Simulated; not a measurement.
Take V in the bcc (W type) structure (space group Im-3m, No. 229; a = 2.999 Å; relaxed with 0.1 eV smearing) as the base. Axes: x, y, z lie along the cube axes.

Computed with Kohn–Sham DFT with the PBE functional, run with PAW and 420 eV plane waves, no SOC, earlier PAW set.

Strains are applied to the cell and any free atomic positions relax.

One change was made to it. Results:

The pressure (mean of the normal stresses, compression positive) goes from zero to -2.3 GPa; the energy grows by 1.9 meV/atom.

Q: Name the change that was made.
A. strain tensor (xx, yy, zz, yz, xz, xy) = (+0.50, +1.48, +0.07, +0.14, +0.42, −0.62) %
B. uniaxial strain ε_xx = +1.31 %
C. uniaxial strain ε_zz = +0.91 %

A: B, uniaxial strain ε_xx = +1.31 %. For comparison, the pressure in the other runs: uniaxial strain ε_zz = +0.91 % gives -1.6 GPa; strain tensor (xx, yy, zz, yz, xz, xy) = (+0.50, +1.48, +0.07, +0.14, +0.42, −0.62) % gives -3.5 GPa.

No phonon test of stability was made. Seeded moments were not kept for the base. The final runs are not spin-polarised.
